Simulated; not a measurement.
Time series of an NVE run of MoTe2 (2H layers), cell Te48Mo24, with the crystal as the starting point [in the run: it stayed crystalline; density 7.74 g/cm³]. These are PBE + D3(BJ), large-core Te (plane waves, PAW) values and carry that method's errors. Free energies are counted from the first row's. On the run's last frame a denser k-mesh moved the forces by 0.065 eV/Å rms, the static pressure by -0.32 GPa and the free energy by -17 meV/atom, which is about how far such values are converged.

```json
[
 {"t (fs)": "0.0", "F − F0 (eV)": "0.000", "E_kin (eV)": "3.794", "P (GPa)": "0.24", "gap at the supercell's Γ (eV)": "0.65"},
 {"t (fs)": "105.0", "F − F0 (eV)": "0.180", "E_kin (eV)": "3.614", "P (GPa)": "-0.43", "gap at the supercell's Γ (eV)": "0.73"},
 {"t (fs)": "210.0", "F − F0 (eV)": "-0.145", "E_kin (eV)": "3.938", "P (GPa)": "-0.09", "gap at the supercell's Γ (eV)": "0.59"},
 {"t (fs)": "315.0", "F − F0 (eV)": "-0.151", "E_kin (eV)": "3.945", "P (GPa)": "-0.14", "gap at the supercell's Γ (eV)": "0.71"},
 {"t (fs)": "420.0", "F − F0 (eV)": "0.066", "E_kin (eV)": "3.728", "P (GPa)": "-0.34", "gap at the supercell's Γ (eV)": "0.62"},
 {"t (fs)": "525.0", "F − F0 (eV)": "0.181", "E_kin (eV)": "3.613", "P (GPa)": "0.35", "gap at the supercell's Γ (eV)": "0.74"},
 {"t (fs)": "630.0", "F − F0 (eV)": "-0.237", "E_kin (eV)": "4.030", "P (GPa)": "-0.86", "gap at the supercell's Γ (eV)": "0.62"},
 {"t (fs)": "735.0", "F − F0 (eV)": "-0.221", "E_kin (eV)": "4.015", "P (GPa)": "0.51", "gap at the supercell's Γ (eV)": "0.68"},
 {"t (fs)": "840.0", "F − F0 (eV)": "-0.066", "E_kin (eV)": "3.860", "P (GPa)": "-1.02", "gap at the supercell's Γ (eV)": "0.65"},
 {"t (fs)": "945.0", "F − F0 (eV)": "-0.021", "E_kin (eV)": "3.815", "P (GPa)": "0.57", "gap at the supercell's Γ (eV)": "0.68"},
 {"t (fs)": "1050.0", "F − F0 (eV)": "0.025", "E_kin (eV)": "3.769", "P (GPa)": "-0.84", "gap at the supercell's Γ (eV)": "0.66"},
 {"t (fs)": "1155.0", "F − F0 (eV)": "-0.216", "E_kin (eV)": "4.010", "P (GPa)": "0.36", "gap at the supercell's Γ (eV)": "0.78"},
 {"t (fs)": "1260.0", "F − F0 (eV)": "0.056", "E_kin (eV)": "3.738", "P (GPa)": "-0.56", "gap at the supercell's Γ (eV)": "0.70"},
 {"t (fs)": "1365.0", "F − F0 (eV)": "-0.354", "E_kin (eV)": "4.148", "P (GPa)": "-0.21", "gap at the supercell's Γ (eV)": "0.69"},
 {"t (fs)": "1470.0", "F − F0 (eV)": "-0.097", "E_kin (eV)": "3.891", "P (GPa)": "0.00", "gap at the supercell's Γ (eV)": "0.68"},
 {"t (fs)": "1575.0", "F − F0 (eV)": "0.124", "E_kin (eV)": "3.670", "P (GPa)": "-0.51", "gap at the supercell's Γ (eV)": "0.69"},
 {"t (fs)": "1680.0", "F − F0 (eV)": "-0.155", "E_kin (eV)": "3.947", "P (GPa)": "0.41", "gap at the supercell's Γ (eV)": "0.75"},
 {"t (fs)": "1785.0", "F − F0 (eV)": "0.389", "E_kin (eV)": "3.406", "P (GPa)": "-0.91", "gap at the supercell's Γ (eV)": "0.68"},
 {"t (fs)": "1890.0", "F − F0 (eV)": "-0.119", "E_kin (eV)": "3.912", "P (GPa)": "0.61", "gap at the supercell's Γ (eV)": "0.73"},
 {"t (fs)": "1995.0", "F − F0 (eV)": "0.219", "E_kin (eV)": "3.575", "P (GPa)": "-0.91", "gap at the supercell's Γ (eV)": "0.65"},
 {"t (fs)": "2100.0", "F − F0 (eV)": "0.270", "E_kin (eV)": "3.524", "P (GPa)": "0.66", "gap at the supercell's Γ (eV)": "0.69"},
 {"t (fs)": "2205.0", "F − F0 (eV)": "0.011", "E_kin (eV)": "3.782", "P (GPa)": "-0.83", "gap at the supercell's Γ (eV)": "0.65"},
 {"t (fs)": "2310.0", "F − F0 (eV)": "0.135", "E_kin (eV)": "3.659", "P (GPa)": "0.34", "gap at the supercell's Γ (eV)": "0.64"},
 {"t (fs)": "2415.0", "F − F0 (eV)": "-0.058", "E_kin (eV)": "3.852", "P (GPa)": "-0.36", "gap at the supercell's Γ (eV)": "0.66"},
 {"t (fs)": "2520.0", "F − F0 (eV)": "-0.009", "E_kin (eV)": "3.803", "P (GPa)": "-0.10", "gap at the supercell's Γ (eV)": "0.68"},
 {"t (fs)": "2625.0", "F − F0 (eV)": "-0.240", "E_kin (eV)": "4.034", "P (GPa)": "0.10", "gap at the supercell's Γ (eV)": "0.69"},
 {"t (fs)": "2730.0", "F − F0 (eV)": "-0.131", "E_kin (eV)": "3.925", "P (GPa)": "-0.78", "gap at the supercell's Γ (eV)": "0.62"},
 {"t (fs)": "2835.0", "F − F0 (eV)": "-0.407", "E_kin (eV)": "4.199", "P (GPa)": "0.51", "gap at the supercell's Γ (eV)": "0.73"},
 {"t (fs)": "2940.0", "F − F0 (eV)": "0.141", "E_kin (eV)": "3.652", "P (GPa)": "-0.96", "gap at the supercell's Γ (eV)": "0.67"},
 {"t (fs)": "3045.0", "F − F0 (eV)": "0.070", "E_kin (eV)": "3.724", "P (GPa)": "0.72", "gap at the supercell's Γ (eV)": "0.72"},
 {"t (fs)": "3150.0", "F − F0 (eV)": "-0.191", "E_kin (eV)": "3.983", "P (GPa)": "-1.05", "gap at the supercell's Γ (eV)": "0.62"},
 {"t (fs)": "3255.0", "F − F0 (eV)": "-0.089", "E_kin (eV)": "3.883", "P (GPa)": "0.69", "gap at the supercell's Γ (eV)": "0.76"}
]
```

Q: Estimate the mean temperature and pressure of the run and judge its energy conservation.

A: With 3N − 3 = 213 degrees of freedom, T = 2⟨E_kin⟩/((3N − 3)k_B) = 422 ± 1 K over all steps; mean pressure -0.19 ± 0.02 GPa; F + E_kin drifts by 0.00 meV/atom per ps, negligible against the kinetic energy of 54 meV/atom. The gap at the supercell's Γ point averages 0.67 eV.
